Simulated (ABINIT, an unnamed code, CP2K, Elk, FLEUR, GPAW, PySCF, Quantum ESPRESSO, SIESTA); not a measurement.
One structure in several programs: KCl (Fm-3m, 2 atoms in the cell)

Self-consistent single point.

```xyz
2
Lattice="0.0000 3.1419 3.1419 3.1419 0.0000 3.1419 3.1419 3.1419 0.0000" Properties=species:S:1:pos:R:3 pbc="T T T"
K      0.0000     0.0000     0.0000
Cl     3.1419     3.1419     3.1419
```

All programs got the same cell, k-point mesh and kind of occupations (in the unnamed code's words: kpoints.mp_grid.grid = 5 5 5; scf.occupations.method = fermi_dirac; scf.occupations.width = 0.01 eV); potentials, basis and cutoffs are each program's usual ones.

```json
[
 {"code": "unnamed code", "model": "PBEsol, PAW files made with PBE", "pressure (GPa)": "-0.34", "gap on the mesh (eV)": "5.041", "k-points": "10", "cutoff": "default"},
 {"code": "PySCF", "model": "PBESOL, Gaussian basis gth-dzvp-molopt-sr, GTH pseudopotentials gth-pbe, FFT density fitting with multigrid", "pressure (GPa)": "–", "gap on the mesh (eV)": "5.022", "k-points": "125", "cutoff": "grid 60 Ha"},
 {"code": "ABINIT", "model": "PBEsol, norm-conserving pseudopotentials (PseudoDojo nc-sr-04 PBEsol standard)", "pressure (GPa)": "-0.35", "gap on the mesh (eV)": "5.041", "k-points": "10", "cutoff": "74 Ry"},
 {"code": "GPAW", "model": "PBEsol, GPAW PAW datasets PBEsol (made by gpaw-setup)", "pressure (GPa)": "-0.47", "gap on the mesh (eV)": "5.043", "k-points": "10", "cutoff": "550 eV"},
 {"code": "Quantum ESPRESSO", "model": "PBEsol, GBRV 1.5 ultrasoft (PBESOL) pseudopotentials", "pressure (GPa)": "-0.99", "gap on the mesh (eV)": "5.040", "k-points": "10", "cutoff": "40 Ry"},
 {"code": "SIESTA", "model": "GGA PBEsol, numerical atomic orbitals DZP, PseudoDojo PBEsol standard norm-conserving potentials (rewritten from UPF to PSML)", "pressure (GPa)": "0.53", "gap on the mesh (eV)": "4.971", "k-points": "63", "cutoff": "grid 350 Ry"},
 {"code": "CP2K", "model": "PBEsol, GPW, DZVP-MOLOPT-SR-GTH basis, GTH-PBE potentials (GTH_POTENTIALS)", "pressure (GPa)": "-0.10", "gap on the mesh (eV)": "5.019", "k-points": "63", "cutoff": "grid 500 Ry"},
 {"code": "Elk", "model": "PBEsol, all-electron FP-LAPW, Elk's shipped species files, APW+lo basis with extra local orbitals", "pressure (GPa)": "–", "gap on the mesh (eV)": "5.049", "k-points": "10", "cutoff": "rgkmax 7.5"},
 {"code": "FLEUR", "model": "PBEsol, all-electron FLAPW (FLEUR), scalar-relativistic valence", "pressure (GPa)": "–", "gap on the mesh (eV)": "5.195", "k-points": "10", "cutoff": "Kmax 3.8 1/bohr"}
]
```

A dash marks a value that a program does not give, or that is left out as unsure.

Gaps are read on the mesh.

The spread over the programs that give each value: pressure within 1.52 GPa; gap on the mesh within 0.224 eV.

The starting cell comes from a database of computed structures (which also holds hypothetical and non-ambient phases and stackings), without a prior relaxation at this level.

Why do the programs differ, and what cannot be compared?

Differences of this kind can come from the potentials, where these differ, and from what each basis and cutoff leave unconverged. The zero of total energies and Fermi levels follows the potentials and each program's conventions, so they are not compared here. PySCF, SIESTA and CP2K use small atom-centred bases, whose incompleteness enters pressures, forces and empty levels differently from a plane-wave cutoff. Elk and FLEUR treat all electrons, but the usual bases taken here (sphere radii, linearisation, local orbitals, empty states) were not tested for convergence, so the values are no reference for the others. The unnamed code's pressure is given at a fixed set of plane waves, as the other plane-wave codes print theirs. The programs reduce the same mesh by symmetry to different extents, which changes the work and not the result. In the gap, FLEUR (by 0.154) lies more than 0.12 eV from the median of the plane-wave programs.

The unnamed code is a first-principles code.

Keys are those of the unnamed code.
